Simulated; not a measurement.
Pb under a change: uniaxial strain ε_zz = −2.00 %

Base system: Pb in the fcc (Cu type) structure (space group Fm-3m, No. 225; a = 5.0400 Å; relaxed with 0.1 eV smearing). Axes: x, y, z lie along the cube axes.

One thing is altered: uniaxial strain ε_zz = −2.00 %, all other strain components held at zero, atoms relaxed at fixed cell.

Method: PBE/PAW, no spin-orbit coupling. k-mesh 23×23×23 (Γ-centred); smearing 0.1 eV (Fermi–Dirac).

| quantity | base | changed | shift |
|---|---|---|---|
| volume per atom | 32.01 Å³ | 31.37 Å³ | -0.64 Å³ |
| space group | Fm-3m (No. 225) | I4/mmm (No. 139) | – |
| shortest interatomic distance | 356.4 pm | 352.8 pm | -3.55 pm |
| energy relative to the base (free energy F) | 0 meV/atom | +2.0 meV/atom | +2.0 meV/atom |
| pressure (mean of the normal stresses, compression positive) | 0.0 GPa | 0.8 GPa | +0.8 GPa |
| band gap | zero | zero | – |
| stress (xx, yy, zz, yz, xz, xy; compression positive) | – | (0.8, 0.8, 1.0, 0.0, 0.0, 0.0) GPa | – |

Final structure:

```
Pb
1.0
    0.00000     2.52000     2.46960
    2.52000     0.00000     2.46960
    2.52000     2.52000     0.00000
Pb
1
Cartesian
  0.00000   0.00000   0.00000
```

No phonon test of stability was made.
